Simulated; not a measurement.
# A computed series for Ca: response to strain

Base system: Ca in the fcc (Cu type) structure (space group Fm-3m, No. 225; a = 5.527 Å; relaxed with 0.1 eV smearing). Axes: x, y, z lie along the cube axes.

Strains are applied to the cell and any free atomic positions relax; under biaxial strain the out-of-plane vector relaxes too.

Computed with PBE, scalar-relativistic without spin-orbit coupling.

Candidates:
(a) biaxial strain −1.25 %, plane normal [111], relaxed out of plane
(b) biaxial strain −2.08 %, plane normal [111], relaxed out of plane
(c) biaxial strain −0.83 %, plane normal [111], relaxed out of plane
(d) biaxial strain +0.83 %, plane normal [111], relaxed out of plane
(e) biaxial strain +1.67 %, plane normal [111], relaxed out of plane

Task: Order them by out-of-plane strain, lowest first.

Result: (e) biaxial strain +1.67 %, plane normal [111], relaxed out of plane (-0.62 %), (d) biaxial strain +0.83 %, plane normal [111], relaxed out of plane (-0.29 %), (c) biaxial strain −0.83 %, plane normal [111], relaxed out of plane (+0.31 %), (a) biaxial strain −1.25 %, plane normal [111], relaxed out of plane (+0.45 %), (b) biaxial strain −2.08 %, plane normal [111], relaxed out of plane (+0.71 %)

Whether these cells are dynamically stable was not tested.
